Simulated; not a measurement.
Start of a relaxation of InS on InS on InS (facing S atop S, which symmetry holds and which is mostly a maximum against sliding; InS a predicted or substrate-bound sheet, here free):

```xyz
12
Lattice="3.8734 0.0000 0.0000 -1.9367 3.3545 0.0000 0.0000 0.0000 39.8000" Properties=species:S:1:pos:R:3 pbc="T T T"
S      1.9367     1.1182     9.0000
In     0.0000     2.2363    10.1900
In     0.0000     2.2363    13.0100
S      1.9367     1.1182    14.2000
S      1.9367     1.1182    17.3000
In     0.0000     2.2363    18.4900
In     0.0000     2.2363    21.3100
S      1.9367     1.1182    22.5000
S      1.9367     1.1182    25.6000
In     0.0000     2.2363    26.7900
In     0.0000     2.2363    29.6100
S      1.9367     1.1182    30.8000
```

Level of theory: PBE+D3(BJ) (plane waves to 420 eV, PAW). Spin–orbit coupling is left out. Its k-point mesh 9×9×1, Fermi–Dirac width 0.01 eV. A dipole correction is on.

Held fixed: the whole cell; free forces relaxed under 0.012 eV/Å.

**Question.** What does it relax into, and how much energy is released?

**Answer.** The energy falls by 0.168 eV, and the end has space group P-6m2, which the start had and the run cannot lower; the largest move of an atom within the cell is 0.516 Å (In10).

```xyz
12
Lattice="3.8734 0.0000 0.0000 -1.9367 3.3545 0.0000 0.0000 0.0000 39.8000" Properties=species:S:1:pos:R:3 pbc="T T T"
S      1.9367     1.1182     8.5013
In     0.0000     2.2363     9.6959
In     0.0000     2.2363    12.4940
S      1.9367     1.1182    13.6873
S      1.9367     1.1182    17.3085
In     0.0000     2.2363    18.5012
In     0.0000     2.2363    21.2987
S      1.9367     1.1182    22.4914
S      1.9367     1.1182    26.1128
In     0.0000     2.2363    27.3060
In     0.0000     2.2363    30.1041
S      1.9367     1.1182    31.2987
```
